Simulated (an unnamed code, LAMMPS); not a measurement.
Crystalline C, 1000 atoms, one frame of classical dynamics at 1500 K, cell scaled from the potential's lattice parameter to the PBE one and held. Cell 17.86 × 17.86 × 17.86 Å, C1000, 1000 atoms. Prepared with Erhart-Albe potential (SiC_Erhart-Albe.tersoff) (LAMMPS): 30 ps at 1500 K at fixed volume, last frame. The 60 atoms nearest one atom, with forces from PBE, support functions at accuracy medium on the grid of 420 eV (unnamed code) on the whole cell:

```json
[
 {"x (Å)": "0.000", "y": "0.000", "z": "0.000", "Fx (eV/Å)": "0.97", "Fy": "1.90", "Fz": "-2.16"},
 {"x (Å)": "-0.819", "y": "-0.909", "z": "0.800", "Fx (eV/Å)": "-2.32", "Fy": "0.51", "Fz": "0.93"},
 {"x (Å)": "0.871", "y": "-0.814", "z": "-1.001", "Fx (eV/Å)": "2.00", "Fy": "-1.16", "Fz": "2.89"},
 {"x (Å)": "-0.955", "y": "0.893", "z": "-0.853", "Fx (eV/Å)": "1.93", "Fy": "-0.07", "Fz": "-1.22"},
 {"x (Å)": "0.965", "y": "1.004", "z": "0.940", "Fx (eV/Å)": "-3.21", "Fy": "-3.58", "Fz": "-1.39"},
 {"x (Å)": "0.049", "y": "-1.768", "z": "1.650", "Fx (eV/Å)": "-0.21", "Fy": "-1.73", "Fz": "2.66"},
 {"x (Å)": "-1.762", "y": "-0.043", "z": "1.696", "Fx (eV/Å)": "0.33", "Fy": "0.89", "Fz": "2.03"},
 {"x (Å)": "1.708", "y": "0.006", "z": "1.780", "Fx (eV/Å)": "5.06", "Fy": "-0.60", "Fz": "1.00"},
 {"x (Å)": "-1.823", "y": "1.717", "z": "0.047", "Fx (eV/Å)": "0.59", "Fy": "2.10", "Fz": "-2.11"},
 {"x (Å)": "-1.794", "y": "-1.783", "z": "-0.039", "Fx (eV/Å)": "0.62", "Fy": "0.64", "Fz": "-1.32"},
 {"x (Å)": "1.808", "y": "1.771", "z": "-0.024", "Fx (eV/Å)": "-0.99", "Fy": "2.19", "Fz": "0.09"},
 {"x (Å)": "-0.016", "y": "1.874", "z": "-1.717", "Fx (eV/Å)": "-1.18", "Fy": "-1.64", "Fz": "-2.61"},
 {"x (Å)": "-0.001", "y": "-1.684", "z": "-1.906", "Fx (eV/Å)": "0.89", "Fy": "-1.65", "Fz": "2.60"},
 {"x (Å)": "-0.031", "y": "1.814", "z": "1.798", "Fx (eV/Å)": "0.52", "Fy": "-0.77", "Fz": "-1.16"},
 {"x (Å)": "1.886", "y": "0.057", "z": "-1.733", "Fx (eV/Å)": "-2.49", "Fy": "-0.74", "Fz": "-3.35"},
 {"x (Å)": "1.807", "y": "-1.819", "z": "-0.060", "Fx (eV/Å)": "-0.61", "Fy": "-0.37", "Fz": "0.63"},
 {"x (Å)": "-1.846", "y": "0.051", "z": "-1.820", "Fx (eV/Å)": "1.90", "Fy": "-1.17", "Fz": "0.75"},
 {"x (Å)": "-0.950", "y": "2.645", "z": "0.835", "Fx (eV/Å)": "1.20", "Fy": "0.58", "Fz": "4.24"},
 {"x (Å)": "-0.855", "y": "-2.639", "z": "-0.953", "Fx (eV/Å)": "-1.06", "Fy": "0.80", "Fz": "0.89"},
 {"x (Å)": "-0.865", "y": "0.843", "z": "2.680", "Fx (eV/Å)": "-0.44", "Fy": "2.09", "Fz": "-2.35"},
 {"x (Å)": "-2.687", "y": "0.885", "z": "0.889", "Fx (eV/Å)": "-1.83", "Fy": "-0.53", "Fz": "0.47"},
 {"x (Å)": "0.862", "y": "2.687", "z": "-0.916", "Fx (eV/Å)": "1.35", "Fy": "2.00", "Fz": "2.36"},
 {"x (Å)": "0.951", "y": "1.003", "z": "-2.636", "Fx (eV/Å)": "-1.46", "Fy": "-1.76", "Fz": "-0.53"},
 {"x (Å)": "0.939", "y": "-0.942", "z": "2.675", "Fx (eV/Å)": "-2.52", "Fy": "1.40", "Fz": "-1.80"},
 {"x (Å)": "2.683", "y": "-0.953", "z": "0.939", "Fx (eV/Å)": "-1.17", "Fy": "3.09", "Fz": "-1.72"},
 {"x (Å)": "2.716", "y": "0.919", "z": "-0.878", "Fx (eV/Å)": "-1.24", "Fy": "0.08", "Fz": "0.93"},
 {"x (Å)": "-2.718", "y": "-0.857", "z": "-0.998", "Fx (eV/Å)": "-0.25", "Fy": "-0.89", "Fz": "3.91"},
 {"x (Å)": "-0.862", "y": "-0.853", "z": "-2.795", "Fx (eV/Å)": "-2.40", "Fy": "0.76", "Fz": "2.93"},
 {"x (Å)": "0.875", "y": "-2.787", "z": "0.881", "Fx (eV/Å)": "0.13", "Fy": "2.83", "Fz": "-2.05"},
 {"x (Å)": "0.013", "y": "-0.035", "z": "3.533", "Fx (eV/Å)": "0.23", "Fy": "-0.47", "Fz": "0.60"},
 {"x (Å)": "0.006", "y": "3.556", "z": "0.073", "Fx (eV/Å)": "-1.91", "Fy": "0.13", "Fz": "-4.34"},
 {"x (Å)": "-0.023", "y": "0.097", "z": "-3.556", "Fx (eV/Å)": "1.38", "Fy": "-0.47", "Fz": "-0.48"},
 {"x (Å)": "3.570", "y": "0.107", "z": "0.003", "Fx (eV/Å)": "1.53", "Fy": "-2.98", "Fz": "1.19"},
 {"x (Å)": "-0.116", "y": "-3.646", "z": "-0.048", "Fx (eV/Å)": "4.32", "Fy": "2.98", "Fz": "-1.10"},
 {"x (Å)": "-3.685", "y": "-0.014", "z": "0.033", "Fx (eV/Å)": "3.56", "Fy": "1.82", "Fz": "-2.44"},
 {"x (Å)": "-0.844", "y": "-2.625", "z": "2.520", "Fx (eV/Å)": "-0.70", "Fy": "-3.20", "Fz": "2.51"},
 {"x (Å)": "-2.624", "y": "-0.923", "z": "2.568", "Fx (eV/Å)": "-1.29", "Fy": "-1.55", "Fz": "1.34"},
 {"x (Å)": "-2.645", "y": "2.642", "z": "-0.856", "Fx (eV/Å)": "-1.73", "Fy": "1.60", "Fz": "-0.04"},
 {"x (Å)": "0.898", "y": "-2.628", "z": "-2.687", "Fx (eV/Å)": "0.92", "Fy": "-0.41", "Fz": "-1.12"},
 {"x (Å)": "2.594", "y": "2.754", "z": "0.793", "Fx (eV/Å)": "1.88", "Fy": "-0.05", "Fz": "2.89"},
 {"x (Å)": "-2.723", "y": "0.942", "z": "-2.587", "Fx (eV/Å)": "-0.04", "Fy": "0.63", "Fz": "-1.90"},
 {"x (Å)": "0.869", "y": "2.711", "z": "2.632", "Fx (eV/Å)": "-1.18", "Fy": "-1.23", "Fz": "0.90"},
 {"x (Å)": "-2.731", "y": "-2.681", "z": "0.826", "Fx (eV/Å)": "2.01", "Fy": "0.00", "Fz": "-0.45"},
 {"x (Å)": "2.699", "y": "-2.672", "z": "-0.968", "Fx (eV/Å)": "-0.11", "Fy": "-0.82", "Fz": "1.76"},
 {"x (Å)": "2.757", "y": "0.883", "z": "2.704", "Fx (eV/Å)": "-2.05", "Fy": "0.89", "Fz": "-1.76"},
 {"x (Å)": "-0.938", "y": "2.812", "z": "-2.655", "Fx (eV/Å)": "1.29", "Fy": "-1.56", "Fz": "-0.26"},
 {"x (Å)": "2.763", "y": "-0.863", "z": "-2.750", "Fx (eV/Å)": "-1.32", "Fy": "-0.28", "Fz": "3.67"},
 {"x (Å)": "-1.688", "y": "-3.482", "z": "-1.812", "Fx (eV/Å)": "-3.64", "Fy": "-3.12", "Fz": "-0.59"},
 {"x (Å)": "1.727", "y": "1.747", "z": "3.519", "Fx (eV/Å)": "2.23", "Fy": "1.01", "Fz": "0.30"},
 {"x (Å)": "3.509", "y": "1.884", "z": "-1.664", "Fx (eV/Å)": "2.72", "Fy": "-1.32", "Fz": "-2.89"},
 {"x (Å)": "1.662", "y": "3.584", "z": "1.773", "Fx (eV/Å)": "3.35", "Fy": "0.68", "Fz": "-1.70"},
 {"x (Å)": "-1.709", "y": "-1.901", "z": "3.501", "Fx (eV/Å)": "-2.00", "Fy": "4.50", "Fz": "-0.79"},
 {"x (Å)": "-1.734", "y": "1.865", "z": "3.531", "Fx (eV/Å)": "-2.85", "Fy": "-4.98", "Fz": "-1.54"},
 {"x (Å)": "-1.813", "y": "1.918", "z": "-3.467", "Fx (eV/Å)": "-1.27", "Fy": "-3.20", "Fz": "-2.69"},
 {"x (Å)": "-3.602", "y": "1.831", "z": "-1.652", "Fx (eV/Å)": "1.52", "Fy": "-1.34", "Fz": "-4.52"},
 {"x (Å)": "-3.613", "y": "-1.794", "z": "1.686", "Fx (eV/Å)": "1.71", "Fy": "-0.66", "Fz": "2.09"},
 {"x (Å)": "1.760", "y": "-1.824", "z": "3.565", "Fx (eV/Å)": "2.43", "Fy": "1.02", "Fz": "-0.02"},
 {"x (Å)": "1.760", "y": "-3.569", "z": "1.820", "Fx (eV/Å)": "1.77", "Fy": "-0.38", "Fz": "-1.95"},
 {"x (Å)": "1.829", "y": "-1.721", "z": "-3.586", "Fx (eV/Å)": "-1.53", "Fy": "-1.07", "Fz": "0.72"},
 {"x (Å)": "-1.769", "y": "-1.769", "z": "-3.604", "Fx (eV/Å)": "-0.91", "Fy": "0.31", "Fz": "1.11"}
]
```
